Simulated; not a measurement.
AlFe, pressure series

Consider AlFe in the CsCl type structure (space group Pm-3m, No. 221; a = 2.875 Å; ferromagnetic).

Cell and atoms are relaxed at each pressure.

The values are results of PBE, PAW, 420 eV (without spin-orbit coupling), not measurements.

Notes on the quantities. enthalpy: H = E + PV relative to the base's energy.

| change | density | shortest interatomic distance | enthalpy |
|---|---|---|---|
| base | 5.79 g/cm³ | 2.490 Å | – |
| pressure −2 GPa | 5.72 g/cm³ | 2.499 Å | -0.15 eV/atom |
| pressure −1 GPa | 5.76 g/cm³ | 2.494 Å | -0.07 eV/atom |
| pressure 1.8 GPa | 5.85 g/cm³ | 2.481 Å | +0.13 eV/atom |
| pressure 4.2 GPa | 5.92 g/cm³ | 2.471 Å | +0.31 eV/atom |
| pressure 9 GPa | 6.06 g/cm³ | 2.451 Å | +0.65 eV/atom |
| pressure 18 GPa | 6.31 g/cm³ | 2.420 Å | +1.28 eV/atom |
| pressure 30 GPa | 6.59 g/cm³ | 2.384 Å | +2.07 eV/atom |
| pressure 45 GPa | … | … | +3.03 eV/atom |
| pressure 60 GPa | 7.19 g/cm³ | 2.316 Å | +3.94 eV/atom |

Problem. Fill in the withheld entries from the trend.

Solution. 
- pressure 45 GPa, density: 6.91 g/cm³
- pressure 45 GPa, shortest interatomic distance: 2.347 Å

The magnetic state is the one reached from the starting moments; the real material's order can differ, and small cells can't hold many antiferromagnetic ones. Load acts through the strain it causes; cell and atoms are relaxed under it. Stability against distortions was not tested. No other phases were tried under pressure.
